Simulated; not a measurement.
A computed series for Al2Cu: response to strain

The parent structure is Al₂Cu (space group I4/mcm, No. 140; a = 6.0596 Å, c = 4.8745 Å). Axes: x, y, z lie along a, b, c of the conventional cell.

Strains are applied to the cell and any free atomic positions relax; under biaxial strain the out-of-plane vector relaxes too.

All numbers come from PBE/PAW, without spin-orbit coupling.

For the base:

```
Item        Value
--------  -------
Pressure  0.0 GPa
```

Notes on the quantities. pressure: mean of the normal stresses.

Q: The aim is a pressure between 4.9 GPa and 5.4 GPa. Which of these changes reaches it?
A. tensor shear ε_xy = +1.51 %
B. strain tensor (xx, yy, zz, yz, xz, xy) = (−0.19, −0.40, −0.49, +0.68, +0.26, −1.01) %
C. biaxial strain −4.16 %, plane normal [001]
D. uniaxial strain ε_yy = −5.61 %
E. strain tensor (xx, yy, zz, yz, xz, xy) = (+1.71, −1.43, +0.92, +0.18, +0.38, +0.95) %

A: C, biaxial strain −4.16 %, plane normal [001]. It gives 5.2 GPa; strain tensor (xx, yy, zz, yz, xz, xy) = (+1.71, −1.43, +0.92, +0.18, +0.38, +0.95) % gives -1.1 GPa; tensor shear ε_xy = +1.51 % gives 0.0 GPa; uniaxial strain ε_yy = −5.61 % gives 6.7 GPa; strain tensor (xx, yy, zz, yz, xz, xy) = (−0.19, −0.40, −0.49, +0.68, +0.26, −1.01) % gives 1.1 GPa. Changes not listed may reach it too

Without a gap, meshes like the base's 12×12×12 leave anisotropic stresses uncertain by several tenths of a GPa, and small strain energies with them. No symmetry-breaking start was tried, so stability is untested. No other phases were tried; the real material may already have changed phase under such loads. All final runs are without spin polarisation.
